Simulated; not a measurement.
Starting geometry of a relaxation of a model of amorphous Si$_{24}$O$_{51}$Sc$_{2}$, as a machine-learned potential (CHGNet) left it. It is a model cell: composition and starting density were chosen by hand, and all elements were melted together.

```yaml
crystal:
  lattice:
    - [10.48348, 0.00000, 0.00000]
    - [0.00000, 10.48348, 0.00000]
    - [0.00000, 0.00000, 10.48348]
  atoms:
    - { symbol: Si, position: [0.21178, 0.11848, 0.52264] }
    - { symbol: Si, position: [0.63210, 0.82779, 0.26932] }
    - { symbol: Si, position: [0.41171, 0.80906, 0.08512] }
    - { symbol: Si, position: [0.11018, 0.64289, 0.47804] }
    - { symbol: Si, position: [0.16168, 0.75653, 0.74591] }
    - { symbol: Si, position: [0.12575, 0.05578, 0.79620] }
    - { symbol: Si, position: [0.12164, 0.39893, 0.17126] }
    - { symbol: Si, position: [0.77742, 0.42846, 0.94932] }
    - { symbol: Si, position: [0.58035, 0.48932, 0.47427] }
    - { symbol: Si, position: [0.55183, 0.42125, 0.74620] }
    - { symbol: Si, position: [0.47879, 0.99882, 0.45791] }
    - { symbol: Si, position: [0.91025, 0.68794, 0.84968] }
    - { symbol: Si, position: [0.44427, 0.70939, 0.79676] }
    - { symbol: Si, position: [0.37466, 0.04943, 0.21839] }
    - { symbol: Si, position: [0.98355, 0.98262, 0.36843] }
    - { symbol: Si, position: [0.40711, 0.18784, 0.84071] }
    - { symbol: Si, position: [0.18989, 0.82842, 0.25590] }
    - { symbol: Si, position: [0.96440, 0.20458, 0.01545] }
    - { symbol: Si, position: [0.63448, 0.36098, 0.20654] }
    - { symbol: Si, position: [0.27657, 0.40886, 0.44049] }
    - { symbol: Si, position: [0.36566, 0.30672, 0.09943] }
    - { symbol: Si, position: [0.77540, 0.08801, 0.19780] }
    - { symbol: Si, position: [0.85901, 0.90420, 0.78783] }
    - { symbol: Si, position: [0.57548, 0.97387, 0.72033] }
    - { symbol: O, position: [0.87595, 0.82185, 0.92439] }
    - { symbol: O, position: [0.64655, 0.62545, 0.50028] }
    - { symbol: O, position: [0.72122, 0.96412, 0.76788] }
    - { symbol: O, position: [0.42415, 0.96690, 0.09386] }
    - { symbol: O, position: [0.18746, 0.51291, 0.51900] }
    - { symbol: O, position: [0.05839, 0.13108, 0.92152] }
    - { symbol: O, position: [0.26941, 0.26265, 0.49339] }
    - { symbol: O, position: [0.65970, 0.39057, 0.85691] }
    - { symbol: O, position: [0.88872, 0.32301, 0.94297] }
    - { symbol: O, position: [0.24429, 0.40162, 0.06845] }
    - { symbol: O, position: [0.51357, 0.57164, 0.77129] }
    - { symbol: O, position: [0.06300, 0.66721, 0.83355] }
    - { symbol: O, position: [0.04581, 0.89087, 0.25130] }
    - { symbol: O, position: [0.26441, 0.77011, 0.12947] }
    - { symbol: O, position: [0.69083, 0.95694, 0.20074] }
    - { symbol: O, position: [0.96904, 0.99823, 0.74975] }
    - { symbol: O, position: [0.47769, 0.09080, 0.33021] }
    - { symbol: O, position: [0.52776, 0.75599, 0.17665] }
    - { symbol: O, position: [0.66645, 0.43735, 0.34242] }
    - { symbol: O, position: [0.75277, 0.72781, 0.29310] }
    - { symbol: O, position: [0.13876, 0.12707, 0.65627] }
    - { symbol: O, position: [0.01248, 0.51200, 0.17821] }
    - { symbol: O, position: [0.04032, 0.26833, 0.13734] }
    - { symbol: O, position: [0.43974, 0.74691, 0.94731] }
    - { symbol: O, position: [0.18666, 0.71303, 0.36114] }
    - { symbol: O, position: [0.29982, 0.68764, 0.74677] }
    - { symbol: O, position: [0.95721, 0.61358, 0.43704] }
    - { symbol: O, position: [0.83499, 0.56629, 0.90500] }
    - { symbol: O, position: [0.27224, 0.11986, 0.84140] }
    - { symbol: O, position: [0.54678, 0.86714, 0.39771] }
    - { symbol: O, position: [0.42634, 0.46492, 0.44114] }
    - { symbol: O, position: [0.44097, 0.24859, 0.97972] }
    - { symbol: O, position: [0.28171, 0.94898, 0.29209] }
    - { symbol: O, position: [0.85285, 0.10603, 0.06435] }
    - { symbol: O, position: [0.17681, 0.90093, 0.79847] }
    - { symbol: O, position: [0.68452, 0.21591, 0.21158] }
    - { symbol: O, position: [0.85353, 0.75267, 0.70972] }
    - { symbol: O, position: [0.51264, 0.07751, 0.81359] }
    - { symbol: O, position: [0.57612, 0.03186, 0.57497] }
    - { symbol: O, position: [0.33572, 0.01776, 0.52434] }
    - { symbol: O, position: [0.90358, 0.89032, 0.46377] }
    - { symbol: O, position: [0.20473, 0.40168, 0.30309] }
    - { symbol: O, position: [0.87980, 0.08510, 0.31172] }
    - { symbol: O, position: [0.51228, 0.82988, 0.72337] }
    - { symbol: O, position: [0.48356, 0.37791, 0.17764] }
    - { symbol: O, position: [0.10809, 0.74155, 0.59871] }
    - { symbol: O, position: [0.10010, 0.06958, 0.42450] }
    - { symbol: O, position: [0.43595, 0.31666, 0.75173] }
    - { symbol: O, position: [0.61163, 0.40301, 0.60217] }
    - { symbol: O, position: [0.30862, 0.18274, 0.17702] }
    - { symbol: O, position: [0.72837, 0.44619, 0.10445] }
    - { symbol: Sc, position: [0.81207, 0.73467, 0.50696] }
    - { symbol: Sc, position: [0.85566, 0.56153, 0.26832] }
```

Method: PBE, scalar-relativistic without spin-orbit coupling (plane waves to 420 eV, PAW). Sampling: the zone centre alone; Fermi-Dirac width 0.02 eV; no spin polarisation. The cell may change its shape at fixed volume.

Bonds are counted up to Si-Si 2.60 Å, Si-O 1.96 Å, Si-Sc 2.93 Å, O-O 1.58 Å, O-Sc 2.60 Å, Sc-Sc 3.41 Å. Two cations that share two anions don't count as bonded, nor two that share one unless they lie closer than Si-Si 2.38 Å, Si-Sc 2.85 Å, Sc-Sc 3.32 Å.

Problem. What does the relaxation do?

Solution. The energy falls by 13 meV/atom in 14 steps, and the largest force component goes from 0.43 to 0.027 eV/Å. The run converged. Stress components of up to 2.0 GPa stay. Mean coordination at one set of cut-offs (metal atoms count anions alone where O, N, F or Cl are present): Si 4.04 to 4.04, O 2.10 to 2.08, Sc 5.00 to 4.50.

Problem. Which 12 atoms move most, and how (Å, apart from the cell's own change and a common shift)?

Solution. 
```json
[
 {"atom": "O62", "dx": "-0.01", "dy": "0.21", "dz": "-0.19"},
 {"atom": "O37", "dx": "-0.07", "dy": "-0.19", "dz": "0.13"},
 {"atom": "O40", "dx": "0.09", "dy": "-0.13", "dz": "-0.17"},
 {"atom": "O52", "dx": "0.01", "dy": "0.10", "dz": "0.20"},
 {"atom": "O30", "dx": "-0.17", "dy": "-0.03", "dz": "-0.15"},
 {"atom": "O72", "dx": "-0.08", "dy": "0.17", "dz": "0.09"},
 {"atom": "O53", "dx": "-0.06", "dy": "0.15", "dz": "0.12"},
 {"atom": "O25", "dx": "-0.06", "dy": "0.17", "dz": "-0.07"},
 {"atom": "O65", "dx": "-0.18", "dy": "0.06", "dz": "0.01"},
 {"atom": "O35", "dx": "0.12", "dy": "0.14", "dz": "0.01"},
 {"atom": "O42", "dx": "-0.02", "dy": "-0.15", "dz": "-0.09"},
 {"atom": "O27", "dx": "0.01", "dy": "0.15", "dz": "-0.09"}
]
```
